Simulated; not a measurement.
Starting structure for the (100) surface of silicon, 2 pairs of surface atoms bonded, B on one of 4 atoms under the surface, no caps (bottom of the slab: built like the top, H on every dangling bond, free).

```
CELL_PARAMETERS angstrom
      7.73575     0.00000     0.00000
      0.00000     7.73575     0.00000
      0.00000     0.00000    30.50000
ATOMIC_POSITIONS crystal
  Si 0.00000 0.10077 0.31664
  Si 0.00000 0.39923 0.31664
  Si 0.50000 0.10077 0.31664
  Si 0.50000 0.39923 0.31664
  Si 0.25000 0.50000 0.36147
  Si 0.25000 0.00000 0.36147
  Si 0.75000 0.50000 0.36147
  Si 0.75000 0.00000 0.36147
  Si 0.25000 0.25000 0.40631
  Si 0.25000 0.75000 0.40631
  Si 0.75000 0.25000 0.40631
  Si 0.75000 0.75000 0.40631
  Si 0.50000 0.75000 0.45115
  Si 0.50000 0.25000 0.45115
  Si 0.00000 0.75000 0.45115
  Si 0.00000 0.25000 0.45115
  Si 0.50000 0.50000 0.49598
  Si 0.50000 0.00000 0.49598
  Si 0.00000 0.50000 0.49598
  Si 0.00000 0.00000 0.49598
  Si 0.75000 0.00000 0.54082
  Si 0.75000 0.50000 0.54082
  Si 0.25000 0.00000 0.54082
  Si 0.25000 0.50000 0.54082
  Si 0.75000 0.75000 0.58565
  Si 0.75000 0.25000 0.58565
  Si 0.25000 0.75000 0.58565
  Si 0.25000 0.25000 0.58565
  Si 0.00000 0.25000 0.63049
  Si 0.00000 0.75000 0.63049
  Si 0.50000 0.25000 0.63049
  Si 0.50000 0.75000 0.63049
  B  0.00000 0.00000 0.67533
  Si 0.00000 0.50000 0.67533
  Si 0.50000 0.00000 0.67533
  Si 0.50000 0.50000 0.67533
  Si 0.25000 0.39923 0.73000
  Si 0.25000 0.10077 0.71033
  Si 0.75000 0.39923 0.73000
  Si 0.75000 0.10077 0.71033
  H  0.00000 0.04793 0.27000
  H  0.00000 0.45207 0.27000
  H  0.50000 0.04793 0.27000
  H  0.50000 0.45207 0.27000
```

Method: PBE (plane waves to 420 eV, PAW).

Slab: 44 atoms, 14.0 Å thick at the start with caps and adatoms; k 4x4x1, smearing 0.025 eV, dipole-corrected; 8 atoms held, the rest relaxed; start symmetry kept, larger cells not searched; spin-polarised, no spin-orbit, no U. Held atoms (counted from 1): 17, 18, 19, 20, 21, 22, 23, 24.

**Question.** Which atoms move most when this structure relaxes, how far, and what energy is gained?

**Answer.** the energy falls by 3.98 eV. In PBE it is, or lies within 0.01 eV a 1x1 cell of, the lowest of the 2 structures of its composition computed so far; subsurface sites and larger cells were not tried. Moves over a fifth of the largest (Å, atoms counted from 1):

| atom | Δx | Δy | Δz |
|---|---|---|---|
| Si38 | -0.22 | 0.14 | -0.56 |
| Si40 | 0.22 | 0.14 | -0.56 |
| Si37 | -0.04 | 0.07 | -0.52 |
| Si39 | 0.04 | 0.07 | -0.52 |
| Si30 | 0.00 | 0.25 | 0.15 |
| H41 | 0.00 | -0.18 | 0.16 |
| H43 | 0.00 | -0.18 | 0.16 |
| H44 | 0.00 | 0.17 | 0.16 |
| H42 | 0.00 | 0.17 | 0.16 |
| B33 | 0.00 | 0.13 | -0.17 |
| Si1 | 0.00 | -0.05 | 0.15 |
| Si2 | 0.00 | 0.05 | 0.14 |
| Si3 | 0.00 | -0.05 | 0.14 |
| Si4 | 0.00 | 0.05 | 0.14 |
| Si31 | 0.00 | -0.02 | -0.14 |
| Si36 | 0.00 | -0.13 | 0.00 |

Path of the relaxation:

```tsv
step	E − E_final (eV)	largest force component (eV/Å)
1	3.978	1.921
2	1.534	1.193
3	0.428	0.830
4	0.088	0.338
5	0.007	0.111
6	0.000	0.027
7	0.000	0.006
```
